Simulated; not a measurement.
## Parameter sweep on a (111) slab of AlN (cut from a parent of space group no. 216; 16 atoms in the cell)

```yaml
crystal:
  lattice:
    - [6.10253, 0.00000, 0.00000]
    - [3.05126, 5.28494, 0.00000]
    - [0.00000, 0.00000, 20.41320]
  atoms:
    - { symbol: Al, position: [0.69844, 0.08828, 0.39190] }
    - { symbol: Al, position: [0.19844, 0.58828, 0.39190] }
    - { symbol: Al, position: [0.69844, 0.58828, 0.39190] }
    - { symbol: Al, position: [0.19844, 0.08828, 0.39190] }
    - { symbol: Al, position: [0.36511, 0.75495, 0.51544] }
    - { symbol: Al, position: [0.86511, 0.25495, 0.51544] }
    - { symbol: Al, position: [0.36511, 0.25495, 0.51544] }
    - { symbol: Al, position: [0.86511, 0.75495, 0.51544] }
    - { symbol: N, position: [0.69844, 0.08828, 0.48456] }
    - { symbol: N, position: [0.19844, 0.58828, 0.48456] }
    - { symbol: N, position: [0.69844, 0.58828, 0.48456] }
    - { symbol: N, position: [0.19844, 0.08828, 0.48456] }
    - { symbol: N, position: [0.36511, 0.75495, 0.60810] }
    - { symbol: N, position: [0.86511, 0.25495, 0.60810] }
    - { symbol: N, position: [0.36511, 0.25495, 0.60810] }
    - { symbol: N, position: [0.86511, 0.75495, 0.60810] }
```

Base run A: PBE, PAW files, self-consistent single point.

Its settings: basis.ecutwfc = 30.9 Ry; kpoints.mp_grid.grid = 4 4 1; hamiltonian.xc = pbe; hamiltonian.pseudopotentials = {kind: paw} (the program's default PAW files); scf.occupations.method = cold; scf.occupations.width = 0.0073 Ry; efield.axis = 3; efield.dipole_correction = true.

The starting cell comes from a database of computed structures (which also holds hypothetical and non-ambient phases and stackings), without a prior relaxation at this level. The slab is cut from that crystal, and its faces are unrelaxed. Its lattice was rescaled in the plane by a random factor within 2.5 % of one. Spin polarisation is off, though cut faces can carry moments; the slab shows no gap. In the base run, forces exceed 1 eV/Å.

ΔF is the free energy per atom less that of run A. 

Run A gave: largest force (eV/Å) 1.134.

Runs:
- B: vacuum of 8 angstrom (first run: 16 Å); efield.axis: 3 → default; efield.dipole_correction: true → default
- C: vacuum of 12 angstrom (first run: 16 Å); efield.axis: 3 → default; efield.dipole_correction: true → default
- D: vacuum of 18 angstrom (first run: 16 Å); efield.axis: 3 → default; efield.dipole_correction: true → default
- E: efield.axis: 3 → default; efield.dipole_correction: true → default

Problem. What does run E change against A?

Solution. The free energy goes down by 10.4 meV/atom and the largest force goes from 1.134 to 1.119 eV/Å.

Problem. What does run C change against A?

Solution. The free energy falls by 14.7 meV/atom and the largest force goes from 1.134 to 1.113 eV/Å.

Problem. What does run D change against A?

Solution. The free energy falls by 9.1 meV/atom and the largest force goes from 1.134 to 1.121 eV/Å.

```csv
run,ΔF (meV/atom),largest force (eV/Å)
A,0.00,1.134
B,-24.8,1.100
C,-14.7,1.113
D,-9.1,1.121
E,-10.4,1.119
```

Keys are those of the program.
